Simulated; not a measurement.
We consider rutile ZnF₂, described by PBE-D4 (PAW).

Run with plane-wave cutoff 500 eV, 8×8×10 k mesh (along the axes of the cell as run), gaussian smearing 0.02 eV, scalar-relativistic PAW data made under PBE.

Cell (relaxed at this level):

```
ZnF2
1.0
    4.75898     0.00000     0.00000
    0.00000     4.75898     0.00000
    0.00000     0.00000     3.16980
Zn F
2 4
Direct
  0.00000   0.00000   0.00000
  0.50000   0.50000   0.50000
  0.30365   0.30365   0.00000
  0.80365   0.19635   0.50000
  0.19635   0.80365   0.50000
  0.69635   0.69635   0.00000
```

Q: What does this level give for the band gap?

A: 
- band gap = 3.53 eV (on the SCF k mesh)

Measured, for comparison: band gap 7.5 ± 0.5 eV (temperature not stated, midpoint of the printed range; as tabulated in Kurzydłowski et al. (2020), arXiv:1912.01850). Computed (rounded) less measured: band gap not scored (a reference that its source doubts or gives as a wide range).
